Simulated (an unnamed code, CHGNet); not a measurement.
1T (CdI2-type) CoBr2, formation enthalpy

Reference value: -0.763 eV/atom (measured, 298 K, copied from a table, unchecked, no zero-point or thermal correction, our sources range from -0.763 to -0.745; as tabulated in the CRC Handbook).

```json
[
 {"level (code)": "CHGNet 0.3.0", "value (eV/atom)": "-0.648", "difference (eV/atom)": "+0.115"},
 {"level (code)": "LDA (unnamed code)", "value (eV/atom)": "-0.194", "difference (eV/atom)": "+0.569"},
 {"level (code)": "PBE (unnamed code)", "value (eV/atom)": "-0.308", "difference (eV/atom)": "+0.455"},
 {"level (code)": "PBEsol (unnamed code)", "value (eV/atom)": "-0.240", "difference (eV/atom)": "+0.523"},
 {"level (code)": "PBE-D3(BJ) (unnamed code)", "value (eV/atom)": "-0.292", "difference (eV/atom)": "+0.471"},
 {"level (code)": "rVV10 (unnamed code)", "value (eV/atom)": "-0.314", "difference (eV/atom)": "+0.449"},
 {"level (code)": "r²SCAN (unnamed code)", "value (eV/atom)": "-0.653", "difference (eV/atom)": "+0.110"},
 {"level (code)": "r²SCAN-D4 (unnamed code)", "value (eV/atom)": "-0.641", "difference (eV/atom)": "+0.122"},
 {"level (code)": "r²SCAN+rVV10 (unnamed code)", "value (eV/atom)": "-0.634", "difference (eV/atom)": "+0.129"}
]
```

Leaving aside CHGNet 0.3.0 (doubt noted below): Closest of the ranked levels: r²SCAN (+0.110 eV/atom). Farthest off among them: LDA (+0.569 eV/atom). No ranked level lands within 0.05 eV/atom. Even the nearest is off by 0.110 eV/atom. All 8 levels lie above the reference.

The measured value isn't corrected to a static lattice, so vibrations enter the comparison. Ferromagnetic: PBE, PBE-D3(BJ), rVV10, r²SCAN, r²SCAN-D4, r²SCAN+rVV10. Antiferromagnetic, with ferromagnetic layers that alternate along c: LDA, PBEsol. CHGNet 0.3.0: the energies of CHGNet 0.3.0 can hold anion corrections fitted to measured formation enthalpies. CHGNet 0.3.0, LDA, PBE, PBEsol, PBE-D3(BJ), rVV10, r²SCAN, r²SCAN-D4, r²SCAN+rVV10: an element's reference phase differs from the standard state of thermochemical tables. LDA, PBE, PBEsol, PBE-D3(BJ), rVV10, r²SCAN, r²SCAN-D4, r²SCAN+rVV10: the magnetic order was assumed, not searched for or taken from measurement. LDA: LDA has no dispersion term either, though it tends to give short spacings of layers, chains or molecules. PBE, PBEsol, r²SCAN: the cell comes from a level without a dispersion term, which matters for the spacing of layers, chains or molecules. PBE-D3(BJ): a distance lies near a switch of the dispersion term, which can move the cell. Each level is taken at its own relaxed cell. The unnamed code's density-functional and Hartree–Fock values are scalar-relativistic unless marked +SOC, with PAW data made under PBE.

Machine-learned potentials (CHGNet 0.3.0) are trained on DFT data: a solid inside that data is no test of them.

Differences are worked out from the printed values.

The unnamed code is a first-principles code.
